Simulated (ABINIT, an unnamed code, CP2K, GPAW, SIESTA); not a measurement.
**One structure in several programs: InSe (R3m, 4 atoms in the cell)**

Self-consistent single point.

```yaml
crystal:
  lattice:
    - [2.02334, 1.16818, 8.60852]
    - [-2.02334, 1.16818, 8.60852]
    - [0.00000, -2.33636, 8.60852]
  atoms:
    - { symbol: In, position: [0.11035, 0.11035, 0.11035] }
    - { symbol: In, position: [0.00183, 0.00183, 0.00183] }
    - { symbol: Se, position: [0.61971, 0.61971, 0.61971] }
    - { symbol: Se, position: [0.82581, 0.82581, 0.82581] }
```

Shared settings, as the unnamed code writes them: kpoints.mp_grid.grid = 6 6 6; scf.occupations.method = fixed. Potentials and cutoffs stand in the table.

```
code                                                                                                                            model  pressure (GPa)  largest force (eV/Å)  gap on the mesh (eV)       cutoff
------  -----------------------------------------------------------------------------------------------------------------------------  --------------  --------------------  --------------------  -----------
ABINIT                                                                             PBEsol, PAW (JTH v2.0 PBE PAW, files made for PBE)           -1.15                 0.091                 0.330       544 eV
GPAW                                                                            PBEsol, GPAW PAW datasets PBEsol (made by gpaw-setup)           -1.01                 0.097                 0.335       600 eV
unnamed                                                                                               PBEsol, PAW files made with PBE           -0.82                 0.078                 0.340      default
SIESTA  GGA PBEsol, numerical atomic orbitals TZP, PseudoDojo PBEsol standard norm-conserving potentials (rewritten from UPF to PSML)           -0.44                 0.407                 0.318  grid 350 Ry
CP2K                                                       PBEsol, GPW, DZVP-MOLOPT-SR-GTH basis, GTH-PBE potentials (GTH_POTENTIALS)            0.09                 0.219                 0.289  grid 500 Ry
```

Size of the force on each atom (eV/Å): Sizes of forces hide their directions.

```
code      In1    In2    Se3    Se4
------  -----  -----  -----  -----
ABINIT  0.079  0.091  0.008  0.004
GPAW    0.097  0.096  0.018  0.018
unnamed  0.078  0.077  0.010  0.010
SIESTA  0.407  0.354  0.281  0.335
CP2K    0.212  0.219  0.174  0.173
```

Gaps are read on the mesh.

The spread over the programs that give each value: pressure within 1.24 GPa; largest force within 0.329 eV/Å; gap on the mesh within 0.051 eV.

SIESTA and CP2K use small atom-centred bases, whose incompleteness enters pressures, forces and empty levels differently from a plane-wave cutoff. The unnamed code's pressure is given at a fixed set of plane waves, as the other plane-wave codes print theirs. In the pressure, CP2K (by 1.11) lies more than 1 GPa from the median of the plane-wave programs. In the force vectors, SIESTA (by 0.345) and CP2K (by 0.185) lie more than 0.08 eV/Å from the median of the plane-wave programs.

The starting cell comes from a database of computed structures (which also holds hypothetical and non-ambient phases and stackings), without a prior relaxation at this level.

Keys are those of the unnamed code.
